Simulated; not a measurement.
ZrPbO$_{3}$ (Amm2), PBEsol with spin-orbit coupling, rigid bands: N_v = 1.45e19 cm⁻³ at 300 K and a hole conductivity mass of 1.07 mₑ along y (a = (4.12, 0.00, 0.00) Å; b = (0.00, 2.93, 3.00) Å; c = (0.00, -2.93, 3.00) Å).

Q: For 1e17 holes per cm³ at 300 K, place the Fermi level, estimate the Seebeck coefficient of a parabolic band with constant τ, and give mobility and conductivity for τ = 5 fs.

A: The level lies k_BT ln(N_v/p) = 0.129 eV above the valence-band maximum. S ≈ +(k_B/e)[ln(N_v/p) + 5/2] = 644 μV/K, against 643 μV/K from the full bands (mean over directions). μ = eτ/m = 8.22 cm²/(V·s) and σ = peμ = 0.132 S/cm. τ is assumed, not computed.

Band transport and this doping are assumed; polarons and phonon drag are left out.

Formula and space group known from diffraction (Crystallography Open Database), not checked to be the room-temperature form: ZrPbO3 (Amm2).
